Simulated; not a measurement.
The parent structure is BaHfO3 in the cubic perovskite structure (space group Pm-3m, No. 221; a = 4.1575 Å).

It is then changed as follows: hydrostatic tension (pressure −2 GPa).

Levels (PAW): PBEsol (420 eV, scalar-relativistic without spin-orbit coupling); PBEsol+SOC (420 eV, noncollinear with spin-orbit coupling).

The geometry is relaxed with PBEsol.

| Property | Value |
|---|---|
| PBEsol pressure | -2.00 GPa |
| PBEsol lowest conduction level above the VBM at special points | Γ 3.56 eV; X 4.03 eV; R 6.06 eV; M 6.26 eV |
| PBEsol smallest direct gap | 3.66 eV |

With PBEsol+SOC at the same geometry, the pressure falls by 0.156 GPa (-2.00 GPa → -2.15 GPa); the lowest conduction level above the VBM at special points changes from Γ 3.56 eV; X 4.03 eV; R 6.06 eV; M 6.26 eV to Γ 3.47 eV; X 4.02 eV; R 6.02 eV; M 6.16 eV; the smallest direct gap falls by 0.16 eV (3.66 eV → 3.50 eV).

Single points use the geometry relaxed with PBEsol. The spin-orbit shifts are approximate. With Hf present, leaving out spin-orbit coupling can change the band edges. Load acts through the strain it causes; cell and atoms are relaxed under it. No phonon test of stability was made. The base started in P4mm and relaxed to Pm-3m at this level.
